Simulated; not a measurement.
The parent structure is PbI₂ in the CdI2 type structure (space group P-3m1, No. 164; a = 4.560 Å, c = 7.054 Å). Axes: x lies along a and z along c of the hexagonal cell.

Level of theory: r2SCAN+rVV10, PAW, 500 eV (no spin-orbit coupling).

Strains are applied to the cell and any free atomic positions relax.

One change was made to it. Results:

| quantity | base | after |
|---|---|---|
| electron mass | 1.3 mₑ along k, 0.24 mₑ across (at A) | 0.25 mₑ along x, 0.23 mₑ along y, 1.1 mₑ along z (at A) |
| energy relative to the base (free energy F) | 0 meV/atom | +1.6 meV/atom |
| largest internal atomic displacement | – | 0.034 Å |

Q: Name the change that was made.
(A) isotropic strain +1.84 %
(B) isotropic strain −2.47 %
(C) strain tensor (xx, yy, zz, yz, xz, xy) = (−1.49, −0.86, +0.20, +0.55, −0.41, −0.08) %

A: C, strain tensor (xx, yy, zz, yz, xz, xy) = (−1.49, −0.86, +0.20, +0.55, −0.41, −0.08) %. For comparison, the electron mass in the other runs: isotropic strain −2.47 % gives 0.96 mₑ along k, 0.23 mₑ across (at A); isotropic strain +1.84 % gives 1.6 mₑ along k, 0.26 mₑ across (at A).

With I and Pb present, leaving out spin-orbit coupling can change the band edges. The levels and masses belong to the bands next to the band gap. Effective masses come from finite differences of ±0.01 Å⁻¹. Along k means along the line from Γ to the band edge. Stability against distortions was not tested.
